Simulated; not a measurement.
Step 3 of the relaxation of Zr on the Si site in 4H silicon carbide, charge 0: positions (Å) and forces (eV/Å). These are PBE, PAW (plane waves to 420 eV) values and carry that method's errors. 2×2×2 shifted k-points, no spin polarisation. The relaxation began from host sites, with small random moves. Other starts of this defect can end lower.

```
96
Lattice="9.2823 0.0000 0.0000 0.0000 10.7182 0.0000 0.0000 0.0000 10.1293" Properties=species:S:1:pos:R:3:forces:R:3 pbc="T T T"
Zr    -0.0036     0.0080     5.0215    0.0137   -0.0373   -0.0087
Si    -0.0031    -0.0026    10.1336    0.0362    0.0373    0.0367
Si    -0.0006     1.8344     2.5050   -0.0291    0.1013   -0.0892
Si     0.0001     3.5696     7.5963   -0.0339    0.0853   -0.0145
Si     1.5538     0.9030     7.6353    0.0804   -0.0240    0.0597
Si     1.5616     2.7233     5.0522    0.0636    0.1303    0.0526
Si     1.5558     2.6898    10.1281   -0.0251   -0.0181    0.0208
Si     1.5502     4.4732     2.5350    0.0435    0.0208   -0.0068
C     -0.0015     0.0001     1.9361   -0.0002    0.0157    0.1170
C     -0.0017    -0.0027     7.1698    0.0011   -0.0113   -0.2974
C     -0.0035     2.0179     4.3559    0.0188   -0.0594   -0.0040
C     -0.0018     3.5693     9.4998    0.0200   -0.0186   -0.0137
C      1.5610     0.9026     9.5348   -0.0478    0.0107   -0.0180
C      1.5588     2.6945     1.8846   -0.0115   -0.0294    0.0323
C      1.5449     2.6819     6.9560    0.0192   -0.0831    0.0674
C      1.5694     4.5020     4.4397   -0.0538   -0.0480   -0.0363
Si    -0.0012     5.3592     5.0627   -0.0149    0.0284   -0.0075
Si     0.0002     5.3545    10.1268   -0.0286   -0.0190    0.0040
Si    -0.0010     7.1434     2.5262    0.0227   -0.0306    0.0085
Si    -0.0019     8.9158     7.6366    0.0055   -0.0519    0.0174
Si     1.5495     6.2488     7.5953   -0.0352   -0.0745   -0.0241
Si     1.5753     7.9956     5.0590    0.0210   -0.1220   -0.0027
Si     1.5508     8.0214    10.1289    0.0456    0.0301    0.0276
Si     1.5825     9.8000     2.5075    0.0698   -0.0697   -0.1314
C     -0.0010     5.3567     1.8983    0.0085   -0.0009   -0.0217
C     -0.0008     5.3561     6.9599    0.0102    0.0192    0.0226
C     -0.0004     7.1417     4.4316   -0.0047    0.0857    0.0294
C      0.0007     8.9088     9.5349   -0.0246    0.0363    0.0058
C      1.5485     6.2419     9.4962   -0.0070    0.0144   -0.0035
C      1.5538     8.0189     1.8857   -0.0308    0.0096    0.0356
C      1.5461     8.0365     6.9630   -0.0280   -0.0166    0.0021
C      1.7214     9.7024     4.3580   -0.0270    0.1012    0.0383
Si     3.1101    -0.0090     5.0604    0.1559    0.0165    0.0493
Si     3.1026     0.0020    10.1283    0.0039   -0.0192    0.0050
Si     3.0924     1.7851     2.5267    0.0009   -0.0248   -0.0750
Si     3.0938     3.5718     7.5938    0.0748    0.0231   -0.0353
Si     4.6387     0.8910     7.5931   -0.0050    0.0429   -0.0198
Si     4.6421     2.6694     5.0544   -0.0166   -0.0091    0.0911
Si     4.6394     2.6795    10.1247    0.0004   -0.0240   -0.0318
Si     4.6404     4.4599     2.5289    0.0036    0.0294    0.0025
C      3.1066     0.0015     1.8844   -0.0380    0.0208    0.0514
C      3.0882    -0.0009     6.9633   -0.0674    0.0128    0.0018
C      3.0887     1.7802     4.4303   -0.0796    0.0099   -0.0038
C      3.0985     3.5752     9.4936   -0.0116   -0.0180    0.0030
C      4.6390     0.8957     9.4914    0.0137    0.0012   -0.0049
C      4.6390     2.6765     1.8927   -0.0008    0.0091    0.0096
C      4.6398     2.6745     6.9535   -0.0062    0.0081    0.0293
C      4.6403     4.4454     4.4333   -0.0075   -0.0402   -0.0179
Si     3.1141     5.3532     5.0693    0.0142    0.0068   -0.0214
Si     3.0963     5.3561    10.1266    0.0181    0.0333   -0.0046
Si     3.1008     7.1371     2.5360   -0.0066   -0.0164   -0.0047
Si     3.0910     8.9299     7.5975    0.0526    0.0193    0.0254
Si     4.6397     6.2530     7.6001    0.0162    0.0121   -0.0014
Si     4.6400     8.0421     5.0670    0.0081   -0.0498   -0.0128
Si     4.6410     8.0390    10.1307   -0.0079    0.0331   -0.0038
Si     4.6393     9.8235     2.5409   -0.0125    0.0283   -0.0446
C      3.0976     5.3568     1.8941   -0.0023   -0.0093   -0.0090
C      3.0983     5.3573     6.9638   -0.0091   -0.0111    0.0161
C      3.1210     7.1121     4.4390   -0.0384    0.0985    0.0154
C      3.0920     8.9322     9.5014   -0.0094   -0.0318    0.0016
C      4.6401     6.2549     9.5019   -0.0128    0.0008    0.0136
C      4.6410     8.0393     1.9033    0.0013    0.0096   -0.0162
C      4.6402     8.0393     6.9652   -0.0153    0.0124   -0.0201
C      4.6384     9.8324     4.4443   -0.0192   -0.0586   -0.0176
Si     6.1658    -0.0102     5.0584   -0.1619    0.1042    0.0667
Si     6.1769     0.0033    10.1303   -0.0328   -0.0519   -0.0424
Si     6.1859     1.7857     2.5230    0.0307   -0.0096   -0.0112
Si     6.1842     3.5719     7.5949   -0.0481    0.0199   -0.0234
Si     7.7239     0.8964     7.6354   -0.0758    0.0928    0.0425
Si     7.7155     2.7264     5.0589   -0.0289    0.1114   -0.0461
Si     7.7238     2.6884    10.1283    0.0141    0.0299    0.0034
Si     7.7293     4.4732     2.5325   -0.0415    0.0223    0.0174
C      6.1713     0.0021     1.8850    0.0582    0.0098    0.0352
C      6.1884    -0.0004     6.9623    0.0806   -0.0051   -0.0153
C      6.1942     1.7817     4.4274    0.0218   -0.0273    0.0414
C      6.1806     3.5757     9.4949    0.0074   -0.0258    0.0014
C      7.7172     0.9034     9.5328    0.0397   -0.0353    0.0265
C      7.7209     2.6942     1.8842    0.0181   -0.0395    0.0079
C      7.7341     2.6798     6.9607   -0.0107   -0.0667    0.0428
C      7.7101     4.5039     4.4368    0.0504   -0.0706    0.0199
Si     6.1649     5.3561     5.0667    0.0285   -0.0092    0.0313
Si     6.1833     5.3573    10.1264    0.0036    0.0231    0.0113
Si     6.1819     7.1403     2.5394   -0.0096   -0.0532   -0.0459
Si     6.1880     8.9326     7.5967   -0.0487   -0.0489    0.0433
Si     7.7321     6.2451     7.5963   -0.0095   -0.0232   -0.0343
Si     7.7083     8.0020     5.0597   -0.0478   -0.2034    0.0164
Si     7.7317     8.0227    10.1298   -0.0612   -0.0056   -0.0145
Si     7.6970     9.8016     2.5072   -0.0761   -0.0845   -0.1597
C      6.1828     5.3594     1.8941   -0.0106   -0.0209    0.0023
C      6.1812     5.3571     6.9638    0.0133   -0.0189   -0.0016
C      6.1632     7.1164     4.4418    0.0005    0.0850   -0.0169
C      6.1886     8.9317     9.5006    0.0294    0.0129    0.0257
C      7.7322     6.2416     9.4968    0.0236    0.0234    0.0049
C      7.7288     8.0185     1.8856    0.0072    0.0608    0.0549
C      7.7322     8.0343     6.9649    0.0610    0.0416   -0.0258
C      7.5521     9.7066     4.3551    0.1000    0.0343    0.0725
```

The cell's energy here lies 0.014 eV above the relaxed end, reached after 6 steps.
